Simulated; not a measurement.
Step 2 of the relaxation of Ge vacancy + Ge vacancy + Ti interstitial in germanium, charge 0: positions (Å) and forces (eV/Å). Computed with PBE, PAW (plane waves to 420 eV). 2×2×2 shifted k-points, no spin polarisation. The relaxation began from host sites, with small random moves.

```
63
Lattice="11.5200 0.0000 0.0000 0.0000 11.5200 0.0000 0.0000 0.0000 11.5200" Properties=species:S:1:pos:R:3:forces:R:3 pbc="T T T"
Ge     0.0605     2.7939     2.7879    0.2236   -0.5531   -0.5536
Ge     1.4200     4.2857     4.2817   -0.0385   -0.0214   -0.0219
Ge     2.7888     0.0654     2.7898   -0.5693    0.1931   -0.5633
Ge     2.7430     2.7720     0.0837   -0.4036   -0.5253    0.1913
Ge     4.2813     1.4138     4.2872   -0.0361    0.0075   -0.0277
Ge     4.2761     4.2810     1.4161   -0.0880   -0.0880   -0.0501
Ge     0.0035     0.0009     5.7555    0.0112    0.0394    0.0252
Ge    -0.0149     2.8653     8.6685   -0.0737    0.1052    0.0027
Ge     1.4305     1.4368     7.2092   -0.0017   -0.0104   -0.0163
Ge     1.4496     4.3011    10.0943    0.0527    0.0158   -0.1032
Ge     2.8720    -0.0053     8.6584    0.1257   -0.0390    0.0035
Ge     2.8687     2.8730     5.7556    0.0308    0.0171    0.0138
Ge     4.2918     1.4620    10.1018   -0.0413    0.0692   -0.0796
Ge     4.3121     4.3184     7.2018   -0.0148   -0.0214   -0.0461
Ge     0.0002     5.7594    -0.0021    0.0557    0.0259    0.0421
Ge    -0.0162     8.6667     2.8634   -0.0524    0.0144    0.1059
Ge     1.4340     7.2108     1.4363   -0.0053   -0.0242   -0.0288
Ge     1.4490    10.0915     4.3037    0.0711   -0.0844   -0.0327
Ge     2.8764     5.7557     2.8737   -0.0102    0.0279    0.0115
Ge     2.8665     8.6674    -0.0110    0.1162   -0.0213   -0.0487
Ge     4.3130     7.2049     4.3178   -0.0042   -0.0480   -0.0369
Ge     4.3035    10.0993     1.4477   -0.0041   -0.1076    0.0822
Ge     0.0022     5.7603     5.7604   -0.0039   -0.0174   -0.0183
Ge     0.0287     8.6873     8.6871    0.0942    0.1317    0.1231
Ge     1.4391     7.2127     7.2119   -0.0012    0.0139    0.0178
Ge     1.3977    10.2137    10.1979   -0.3408    0.4455    0.4786
Ge     2.8776     5.7662     8.6507    0.0165   -0.0251    0.0400
Ge     2.8800     8.6484     5.7654   -0.0016    0.0430   -0.0015
Ge     4.3186     7.2002    10.0892   -0.0653    0.0324    0.0008
Ge     4.3175    10.0866     7.2006   -0.0479    0.0145    0.0086
Ge     5.7553     0.0088    -0.0007    0.0143    0.0287    0.0353
Ge     5.7454     2.8738     2.8755    0.0108    0.0254    0.0239
Ge     7.2028     1.4412     1.4405   -0.0227   -0.0248   -0.0287
Ge     7.1968     4.3167     4.3142   -0.0269   -0.0288   -0.0157
Ge     8.6597    -0.0050     2.8696   -0.0575   -0.0223    0.1556
Ge     8.6591     2.8663    -0.0082   -0.0458    0.1770   -0.0211
Ge    10.0931     1.4537     4.3050   -0.0904    0.0569   -0.0053
Ge    10.0938     4.3088     1.4464   -0.1221   -0.0181    0.0746
Ge     5.7600     0.0003     5.7582   -0.0278   -0.0011    0.0131
Ge     5.7584     2.8788     8.6486   -0.0212    0.0099    0.0289
Ge     7.2075     1.4375     7.2106    0.0046    0.0257    0.0233
Ge     7.1963     4.3157    10.0827    0.0362   -0.0508    0.0247
Ge     8.6798     0.0272     8.6827    0.1507    0.0731    0.1318
Ge     8.6442     2.8802     5.7667    0.0259    0.0220   -0.0319
Ge    10.1919     1.3874    10.2168    0.5305   -0.3270    0.3696
Ge    10.0848     4.3154     7.1999    0.0122   -0.0368    0.0379
Ge     5.7576     5.7551     0.0045   -0.0149   -0.0149   -0.0310
Ge     5.7625     8.6468     2.8794   -0.0209    0.0506    0.0002
Ge     7.2093     7.2091     1.4375    0.0096    0.0408    0.0162
Ge     7.1962    10.0877     4.3173    0.0560   -0.0157   -0.0805
Ge     8.6442     5.7661     2.8801    0.0472   -0.0426    0.0095
Ge     8.6817     8.6898     0.0288    0.1069    0.1012    0.0708
Ge    10.0835     7.2002     4.3155    0.0159    0.0377   -0.0528
Ge    10.1917    10.2232     1.3846    0.5055    0.3507   -0.3106
Ge     5.7591     5.7631     5.7598   -0.0060   -0.0091    0.0136
Ge     5.7625     8.6462     8.6452    0.0607    0.0071    0.0348
Ge     7.2002     7.2015     7.1969    0.0032    0.0070    0.0039
Ge     7.2121    10.0890    10.0856   -0.0260   -0.0204   -0.0244
Ge     8.6439     5.7631     8.6461    0.0391    0.0735    0.0287
Ge     8.6483     8.6499     5.7611    0.0051    0.0108    0.0696
Ge    10.0866     7.2200    10.0881   -0.0493   -0.0184   -0.0411
Ge    10.0896    10.0868     7.2148   -0.0401   -0.0083   -0.0038
Ti     0.6779     0.7053     0.7487   -0.0559   -0.0684   -0.0367
```

The cell's energy here lies 0.54 eV above the relaxed end, reached after 7 steps.
